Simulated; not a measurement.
Step 2 of the relaxation of Cu on the Sn site in kesterite Cu2ZnSnS4, charge 0: positions (Å) and forces (eV/Å). These are PBE, PAW (plane waves to 420 eV) values and carry that method's errors. 2×2×2 shifted k-points, spin-polarised from a moment of 1 μB. The relaxation began from host sites, with small random moves.

```
64
Lattice="10.9380 0.0000 0.0000 0.0000 10.9380 0.0000 0.0000 0.0000 10.9304" Properties=species:S:1:pos:R:3:forces:R:3 pbc="T T T"
Cu     0.0053     0.0120     0.0016    0.0034   -0.0074   -0.0118
Cu    -0.0201     2.6724     2.7552    0.2702    0.0597    0.1253
Cu     2.7637    -0.0090     8.1908   -0.2786   -0.1619   -0.2110
Cu     2.7300     2.7387     5.4263   -0.1859   -0.1826   -0.0405
Zn    -0.0195     2.6815     8.1081   -0.2176   -0.0908    0.0221
Zn     2.6758     0.0402     2.8080   -0.0833    0.1800    0.0623
Cu    -0.0133     0.0137     5.4338    0.0480    0.0035    0.0704
Sn     2.7236     2.7176     0.0043    0.0128    0.0153   -0.0301
S      1.2715     4.1408     1.4232   -0.0523   -0.0049    0.0037
S      1.3205     1.2738     9.4961    0.0626    0.0062    0.0475
S      1.3643     1.4353     4.1125   -0.2564   -0.2639    0.1912
S      1.4551     4.0488     6.8766    0.0827    0.1368   -0.0426
S      4.0025     1.4139     6.8676    0.0621    0.0272   -0.0309
S      4.0490     3.9986     4.0620    0.0968    0.0938   -0.1038
S      4.1461     4.1876     9.5103   -0.0380    0.0156    0.0134
S      4.1857     1.3108     1.4223   -0.0078   -0.0270   -0.0443
Cu    -0.0041     5.4716     0.0050    0.0266   -0.0011   -0.0093
Cu     0.0211     8.2304     2.7231   -0.3197    0.0963    0.2802
Cu     2.7255     5.4803     8.1891    0.0138   -0.0146    0.0395
Cu     2.7104     8.2350     5.5287   -0.1123    0.0958   -0.0517
Zn     0.0361     8.2921     8.1441    0.2198   -0.0124   -0.1866
Zn     2.7294     5.4755     2.7400   -0.0141   -0.0524    0.0145
Sn    -0.0029     5.4749     5.4706    0.0098   -0.0172   -0.0051
Sn     2.7140     8.2161    -0.0034    0.0214   -0.0033    0.0254
S      1.2675     9.6270     1.4335    0.0890    0.0397   -0.1388
S      1.3067     6.7591     9.5083   -0.0197   -0.0054    0.0223
S      1.4094     6.9385     4.0561    0.0495   -0.0082    0.0232
S      1.4213     9.5892     6.8109   -0.2508    0.3796   -0.0594
S      3.9951     6.9012     6.8663    0.0622   -0.1020    0.0620
S      4.0439     9.4858     4.0518    0.0546   -0.0497    0.0275
S      4.1455     9.6686     9.5025    0.0904   -0.0554    0.1001
S      4.1857     6.7910     1.4165    0.0294    0.0395   -0.0402
Cu     5.4672    -0.0003    -0.0055   -0.0022    0.0054    0.0231
Cu     5.4678     2.7251     2.7301    0.0075    0.0144    0.0072
Cu     8.2226    -0.0118     8.2176    0.0980    0.3019   -0.3102
Cu     8.2142     2.7235     5.5166    0.1844   -0.1939   -0.0083
Zn     5.4641     2.7245     8.1867    0.0415    0.0340   -0.0026
Zn     8.2159    -0.0318     2.7584    0.3142   -0.2055    0.2556
Sn     5.4729    -0.0028     5.4558    0.0012    0.0213   -0.0067
Sn     8.2282     2.7352    -0.0125   -0.0233   -0.0057    0.0438
S      6.7492     4.1460     1.4162    0.0241   -0.0106   -0.0276
S      6.7920     1.2749     9.5107   -0.0091   -0.0050    0.0314
S      6.8955     1.4499     4.0467   -0.1062    0.1046    0.0530
S      6.9499     4.0420     6.8694   -0.1154    0.1017    0.1011
S      9.5302     1.3670     6.8187    0.0938   -0.3737   -0.1290
S      9.5274     4.0028     4.0552   -0.0226    0.0194    0.0256
S      9.6326     4.1959     9.5049    0.0345   -0.0231   -0.0112
S      9.6635     1.3154     1.4291   -0.0807    0.0004   -0.1449
Cu     5.4733     5.4681    -0.0044   -0.0103    0.0043    0.0051
Cu     5.4621     8.2084     2.7438    0.0146   -0.0049   -0.0381
Cu     8.2069     5.4765     8.1950    0.0212   -0.0138   -0.0015
Cu     8.2239     8.1948     5.4193    0.2378    0.2925   -0.0732
Zn     5.4727     8.2067     8.1830   -0.0028    0.0372   -0.0133
Zn     8.2101     5.4650     2.7438   -0.0172    0.0130   -0.0130
Sn     5.4753     5.4715     5.4679   -0.0058   -0.0004   -0.0080
Sn     8.2208     8.2194     0.0004   -0.0162    0.0049   -0.0331
S      6.7534     9.6258     1.4194   -0.1311   -0.0747   -0.1242
S      6.7933     6.7534     9.5074    0.0079   -0.0005    0.0559
S      6.8991     6.9448     4.0577   -0.1101   -0.0777   -0.0813
S      6.9429     9.5306     6.8684   -0.0198   -0.0493    0.0150
S      9.4896     6.8993     6.8789   -0.0261   -0.0416    0.0276
S      9.5866     9.5525     4.1007    0.1500    0.0489    0.0873
S      9.6273     9.6770     9.4965   -0.0317   -0.0307    0.2040
S      9.6660     6.7961     1.4263    0.0316   -0.0211   -0.0336
```

The cell's energy here lies 0.21 eV above the relaxed end, reached after 4 steps.
